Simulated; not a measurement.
TaN: response to strain

Base system: TaN in the rock salt structure (space group Fm-3m, No. 225; relaxed with 0.1 eV smearing).

```
TaN
1.0
    0.00000     2.20825     2.20825
    2.20825     0.00000     2.20825
    2.20825     2.20825     0.00000
N Ta
1 1
Direct
  0.00000   0.00000   0.00000
  0.50000   0.50000   0.50000
```

Cartesian axes are those of the cell as printed.

Strains are applied to the cell and any free atomic positions relax; under biaxial strain the out-of-plane vector relaxes too; under stress the whole cell relaxes.

Computed with Kohn–Sham DFT with the PBE functional, run with PAW and 420 eV plane waves, without spin-orbit coupling, earlier PAW set.

Notes on the quantities. energy relative to the base: free energy F; pressure: mean of the normal stresses, compression positive.

```tsv
change	energy relative to the base	shortest interatomic distance	pressure	space group
base	0 meV/atom	4.173 bohr	0.0 GPa	Fm-3m (No. 225)
biaxial strain −0.66 %, plane normal [001], relaxed out of plane	+2.4 meV/atom	4.145 bohr	3.7 GPa	I4/mmm (No. 139)
biaxial strain +1.20 %, plane normal [001], relaxed out of plane	+7.4 meV/atom	4.154 bohr	-5.9 GPa	I4/mmm (No. 139)
biaxial strain +0.89 %, plane normal [110], relaxed out of plane	+2.6 meV/atom	4.173 bohr	-2.8 GPa	Immm (No. 71)
isotropic strain −1.62 %	+28 meV/atom	4.105 bohr	18.0 GPa	Fm-3m (No. 225)
isotropic strain +3.78 %	+125 meV/atom	4.331 bohr	-28.6 GPa	Fm-3m (No. 225)
uniaxial strain ε_xx = −2.36 %	+15 meV/atom	4.075 bohr	8.8 GPa	I4/mmm (No. 139)
uniaxial strain ε_xx = +2.20 %	+11 meV/atom	4.173 bohr	-6.5 GPa	I4/mmm (No. 139)
uniaxial stress, 8 GPa tension along x	+3.6 meV/atom	4.164 bohr	–	I4/mmm (No. 139)
uniaxial stress, 1 GPa tension along z	+0.1 meV/atom	4.172 bohr	–	I4/mmm (No. 139)
```

A biaxial case was relaxed in a doubled cell and then solved in the primitive one. Beyond what the load breaks, stability against distortions was not tested. The final runs are not spin-polarised. This is not the structure that TaN has at room temperature and ambient pressure.
